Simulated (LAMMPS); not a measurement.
Size series of Si (diamond structure), shape film, heated in steps at 2.5e+12 K/s, fast enough to overshoot.

Model: classical MD, pair style tersoff/mod/c, file Si.tersoff.modc (LAMMPS).

```json
[
 {"atoms": "648", "melting temperature": "about 1540 K (steps of 51 K)"},
 {"atoms": "1080", "melting temperature": "about 1800 K (steps of 51 K)"},
 {"atoms": "1656", "melting temperature": "about 1900 K (steps of 51 K)"}
]
```
